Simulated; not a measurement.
MgO under load (space group I4/mmm), PBE, rigid bands run with an electronic-structure code. Condition of this run: biaxial stress in (001) of 9 GPa (compression positive) (the target of the relaxation). Band gap 4.99 eV, N_c = 5.52e18 cm⁻³ and N_v = 7.92e19 cm⁻³ at 300 K, conductivity masses along x (a = (0.00, 2.06, 2.14) Å; b = (2.06, 0.00, 2.14) Å; c = (2.06, 2.06, 0.00) Å) of 0.380 mₑ (electrons) and 2.31 mₑ (holes). Take k_BT = 0.02585 eV.

Problem. A film of it is 2 nm thick, with its normal along the direction named. Estimate the confinement energies in an infinite well.

Solution. ħ²π²/(2m t²) = 0.376 eV·nm²/(m/mₑ × t²) gives 247 meV for electrons and 40.7 meV for holes, so the gap would widen to about 5.28 eV. Finite barriers and nonparabolic bands lower this, and with several valleys or bands the heaviest mass along the normal sets the lowest level, not this average.

Problem. Find the intrinsic carrier density and the intrinsic Fermi level.

Solution. n_i = √(N_c N_v) exp(−E_g/2k_BT) = 2.09e19 × exp(−96.51) = 2.5e-23 cm⁻³. The level lies (k_BT/2) ln(N_v/N_c) = 34 meV from mid-gap (positive towards the conduction band). Each 0.1 eV added to the gap lowers n_i by a factor of 6.9.

Problem. What thermal injection velocity √(2k_BT/πm) limits a ballistic channel along the direction named?

Solution. 8.73e6 cm/s for electrons and 3.54e6 cm/s for holes, a ratio of √(m_h/m_e) = 2.47, for dilute carriers.

Rigid bands with the computed gap; masses take one relaxation time for all states. Spin-orbit coupling is left out. Geometry: cell and atoms relaxed with PBEsol.
